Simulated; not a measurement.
Functionals compared on the (11-22) surface of hcp Cd in its 1x1 cell, outermost plane spacing 1.34 Å in the ideal cut, in the program (plane waves, PAW). The structure was relaxed with PBE, which moved atoms by up to 1.1 Å and nearly merged the two outermost planes, so the values are for a strongly rearranged face, not the ideal cut; the other rows are single points on it, each with its references at the same level. Cutoff 420 eV (500 eV for r2SCAN).

Set-up: 18 atoms, 10.7 Å thick at the start; mesh 7x6x1; 0.1 eV smearing; dipole correction on; all atoms relaxed; start symmetry kept, larger cells not searched; no spin, no spin-orbit, no U. These notes are the PBE run's.

```
functional  surface energy (J/m²)  work function of the top face (eV)  rough cost of the single point
----------  ---------------------  ----------------------------------  ------------------------------
PBE                          0.46                                3.98                               –
LDA                          0.85                                4.32     very roughly 5 core-minutes
PBEsol                       0.73                                4.09          roughly 4 core-minutes
RPBE                            ?                                   ?          roughly 5 core-minutes
r2SCAN                       0.64                                4.02          roughly 9 core-minutes
```

**Question.** Fill in the missing entries.

**Answer.** 
- RPBE, surface energy (J/m²): 0.28
- RPBE, work function of the top face (eV): 3.82

The program is a code for electronic structure.
